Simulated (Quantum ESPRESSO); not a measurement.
## Worked example: self-consistent single point of Mg14SiSb (Amm2, 16 atoms in the cell) in Quantum ESPRESSO

Computed with PBEsol, GBRV 1.5 ultrasoft (PBESOL) pseudopotentials (plane waves; Quantum ESPRESSO).

The input file:

```fortran
&control
    calculation = 'scf',
    prefix = 'mg14sisb',
    outdir = './tmp/',
    pseudo_dir = './',
    tprnfor = .true.,
    tstress = .true.,
/
&system
    ibrav = 0,
    nat = 16,
    ntyp = 3,
    ecutwfc = 40,
    ecutrho = 200,
    occupations = 'smearing',
    smearing = 'mp',
    degauss = 0.0073499,
/
&electrons
    conv_thr = 1.0d-10,
/
ATOMIC_SPECIES
Mg    24.3050  mg_pbesol_v1.4.uspp.F.UPF
Si    28.0850  si_pbesol_v1.uspp.F.UPF
Sb   121.7600  sb_pbesol_v1.4.uspp.F.UPF
CELL_PARAMETERS bohr
  19.26022094     0.00000000     0.00000000
   0.00000000     6.16856685    10.15230794
   0.00000000    -6.16856685    10.15230794
ATOMIC_POSITIONS crystal
Mg    0.00000000    0.16483000    0.16483000
Mg    0.00000000    0.66449000    0.66449000
Mg    0.50000000    0.16509000    0.66489000
Mg    0.50000000    0.66489000    0.16509000
Mg    0.00000000    0.16660000    0.66556000
Mg    0.00000000    0.66556000    0.16660000
Mg    0.25372000    0.33004000    0.83982000
Mg    0.74628000    0.83982000    0.33004000
Mg    0.74628000    0.33004000    0.83982000
Mg    0.25372000    0.83982000    0.33004000
Mg    0.25420000    0.33124000    0.33124000
Mg    0.74580000    0.33124000    0.33124000
Mg    0.24787000    0.83413000    0.83413000
Mg    0.75213000    0.83413000    0.83413000
Si    0.50000000    0.16934000    0.16934000
Sb    0.50000000    0.66872000    0.66872000
K_POINTS automatic
3 5 5  1 1 1
```

Output, abridged:

```
     Message from routine setup:
     using ibrav=0 with symmetry is DISCOURAGED, use correct ibrav instead
     G-vector sticks info
     --------------------
     sticks:   dense  smooth     PW     G-vecs:    dense   smooth      PW
     Sum        3639    2907    833               115165    82457   12649

     bravais-lattice index     =            0
     lattice parameter (alat)  =      19.2602  a.u.
     unit-cell volume          =    2412.3500 (a.u.)^3
     number of atoms/cell      =           16
     number of atomic types    =            3
     number of electrons       =       159.00
     number of Kohn-Sham states=           96
     kinetic-energy cutoff     =      40.0000  Ry
     charge density cutoff     =     200.0000  Ry
     scf convergence threshold =      1.0E-10
     mixing beta               =       0.7000
     number of iterations used =            8  plain     mixing
     Exchange-correlation= SLA  PW   PSX  PSC
                           (   1   4  10   8   0   0   0)

     crystal axes: (cart. coord. in units of alat)
               a(1) = (   1.000000   0.000000   0.000000 )
               a(2) = (   0.000000   0.320275   0.527113 )
               a(3) = (   0.000000  -0.320275   0.527113 )

     reciprocal axes: (cart. coord. in units 2 pi/alat)
               b(1) = (  1.000000  0.000000 -0.000000 )
               b(2) = ( -0.000000  1.561158  0.948564 )
               b(3) = (  0.000000 -1.561158  0.948564 )

     ./mg_pbesol_v1.4.uspp.F.UPF
     Pseudo is Ultrasoft, Zval = 10.0
     Using radial grid of  821 points,  7 beta functions with:
     Q(r) pseudized with  8 coefficients,  rinner =    1.200   1.200   1.200
                                                       1.200   1.200

     ./si_pbesol_v1.uspp.F.UPF
     Pseudo is Ultrasoft + core correction, Zval =  4.0
     Using radial grid of  899 points,  6 beta functions with:
   [... lines left out ...]
         9        Mg     tau(   9) = (   0.7462800  -0.1632698   0.6166481  )
        10        Mg     tau(  10) = (   0.2537200   0.1632698   0.6166481  )
        11        Mg     tau(  11) = (   0.2542000   0.0000000   0.3492017  )
        12        Mg     tau(  12) = (   0.7458000   0.0000000   0.3492017  )
        13        Mg     tau(  13) = (   0.2478700   0.0000000   0.8793611  )
        14        Mg     tau(  14) = (   0.7521300   0.0000000   0.8793611  )
        15        Si     tau(  15) = (   0.5000000   0.0000000   0.1785225  )
        16        Sb     tau(  16) = (   0.5000000   0.0000000   0.7049817  )

     number of k points=    18  Methfessel-Paxton smearing, width (Ry)=  0.0073
                       cart. coord. in units 2pi/alat
        k(    1) = (   0.1666667   0.0000000   0.1897127), wk =   0.1066667
        k(    2) = (   0.1666667  -0.3122317   0.3794255), wk =   0.2133333
        k(    3) = (   0.1666667   0.9366951  -0.3794255), wk =   0.2133333
   [... 15 lines left out ...]

     Dense  grid:   115165 G-vectors     FFT dimensions: (  90,  54,  54)

     Smooth grid:    82457 G-vectors     FFT dimensions: (  80,  48,  48)

     Initial potential from superposition of free atoms

     starting charge     153.7962, renormalised to     159.0000
     Self-consistent Calculation

     iteration #  1     ecut=    40.00 Ry     beta= 0.70
     Davidson diagonalization with overlap
     ethr =  1.00E-02,  avg # of iterations =  6.5

     total energy              =   -1943.72858252 Ry
     estimated scf accuracy    <       4.56942970 Ry

     iteration #  2     ecut=    40.00 Ry     beta= 0.70
     Davidson diagonalization with overlap
     ethr =  2.87E-03,  avg # of iterations =  6.5

     total energy              =   -1938.76541991 Ry
     estimated scf accuracy    <      57.78425851 Ry

     iteration #  3     ecut=    40.00 Ry     beta= 0.70
     Davidson diagonalization with overlap
     ethr =  2.87E-03,  avg # of iterations =  5.1

     total energy              =   -1945.49113812 Ry
     estimated scf accuracy    <       2.84746553 Ry

   [... 9 blocks of this kind left out ...]

     iteration # 13     ecut=    40.00 Ry     beta= 0.70
     Davidson diagonalization with overlap
     ethr =  1.85E-12,  avg # of iterations =  2.0

     total energy              =   -1945.78619221 Ry
     estimated scf accuracy    <          2.3E-10 Ry

     iteration # 14     ecut=    40.00 Ry     beta= 0.70
     Davidson diagonalization with overlap
     ethr =  1.44E-13,  avg # of iterations =  2.2
     End of self-consistent calculation

          k = 0.1667 0.0000 0.1897 ( 10293 PWs)   bands (ev):

   -69.7327 -69.7320 -69.5951 -69.5950 -69.5943 -69.5943 -69.5487 -69.5480
   -69.5350 -69.5349 -69.4728 -69.4728 -69.4607 -69.4479 -36.7096 -36.7000
   -36.6888 -36.6880 -36.6874 -36.6834 -36.5678 -36.5675 -36.5599 -36.5597
   -36.5575 -36.5570 -36.5542 -36.5539 -36.5519 -36.5517 -36.5495 -36.5495
   -36.5211 -36.5179 -36.5139 -36.5108 -36.5092 -36.5022 -36.5011 -36.4967
   -36.4931 -36.4929 -36.4909 -36.4908 -36.4384 -36.4376 -36.4327 -36.4327
   -36.4319 -36.4318 -36.4276 -36.4193 -36.4186 -36.4102 -36.4080 -36.4066
   -22.6826 -22.6783 -22.6766 -22.6617 -22.6612  -3.9534  -0.8204  -0.2876
     0.5117   1.9057   2.0240   2.9251   3.2579   3.6389   3.7792   3.8392
     4.1432   4.3005   4.3333   4.5551   4.8068   4.9937   5.4243   5.5484
     5.8702   5.9792   6.1637   6.8027   6.8920   7.3057   7.7421   8.2660
     8.6640   8.8554   9.0592   9.3969   9.4121   9.5523   9.7974   9.9471

          k = 0.1667-0.3122 0.3794 ( 10307 PWs)   bands (ev):

   -69.7326 -69.7321 -69.5950 -69.5950 -69.5944 -69.5944 -69.5486 -69.5480
   -69.5350 -69.5349 -69.4729 -69.4728 -69.4607 -69.4480 -36.7086 -36.7008
   -36.6886 -36.6877 -36.6875 -36.6840 -36.5666 -36.5663 -36.5601 -36.5600
   -36.5570 -36.5565 -36.5535 -36.5532 -36.5518 -36.5516 -36.5505 -36.5504
   -36.5210 -36.5182 -36.5129 -36.5099 -36.5090 -36.5022 -36.5015 -36.4973
   -36.4937 -36.4934 -36.4910 -36.4909 -36.4385 -36.4378 -36.4330 -36.4330
   -36.4322 -36.4321 -36.4271 -36.4197 -36.4186 -36.4111 -36.4083 -36.4065
   -22.6826 -22.6783 -22.6765 -22.6617 -22.6612  -3.8288  -1.2085  -0.0357
     0.7410   1.5508   2.1160   2.5262   2.8360   2.9923   3.2148   3.5740
     3.9738   4.3055   4.7370   4.9205   5.0988   5.6219   5.8826   6.0937
     6.1652   6.5428   7.1043   7.2266   7.5868   7.8774   7.9839   8.0157
     8.0567   8.4271   8.5707   8.8133   9.7455   9.7964  10.0910  10.5236

   [... 16 blocks of this kind left out ...]

     the Fermi energy is     6.1575 ev

!    total energy              =   -1945.78619221 Ry
   [... lines left out ...]
     atom    4 type  1   force =     0.00000000    0.00031309   -0.00086392
     atom    5 type  1   force =     0.00000000    0.00096319   -0.00165992
     atom    6 type  1   force =     0.00000000   -0.00096319   -0.00165992
     atom    7 type  1   force =     0.00672923   -0.00065343    0.00076483
     atom    8 type  1   force =    -0.00672923    0.00065343    0.00076483
     atom    9 type  1   force =    -0.00672923   -0.00065343    0.00076483
     atom   10 type  1   force =     0.00672923    0.00065343    0.00076483
     atom   11 type  1   force =     0.00394825    0.00000000    0.00084173
     atom   12 type  1   force =    -0.00394825    0.00000000    0.00084173
     atom   13 type  1   force =     0.00121675   -0.00000000    0.00080459
     atom   14 type  1   force =    -0.00121675    0.00000000    0.00080459
     atom   15 type  2   force =     0.00000000    0.00000000    0.00090541
     atom   16 type  3   force =     0.00000000    0.00000000   -0.00026667

     Total force =     0.015308     Total SCF correction =     0.000049

          total   stress  (Ry/bohr**3)                   (kbar)     P=       -7.41
  -0.00002215   0.00000000   0.00000000           -3.26        0.00        0.00
   0.00000000  -0.00006911   0.00000000            0.00      -10.17        0.00
   0.00000000   0.00000000  -0.00005990            0.00        0.00       -8.81

   JOB DONE.
```

The run converged in 14 iterations.

The starting cell comes from a database of computed structures (which also holds hypothetical and non-ambient phases and stackings), without a prior relaxation at this level.

Cost on one core of a shared machine: roughly 10 min.
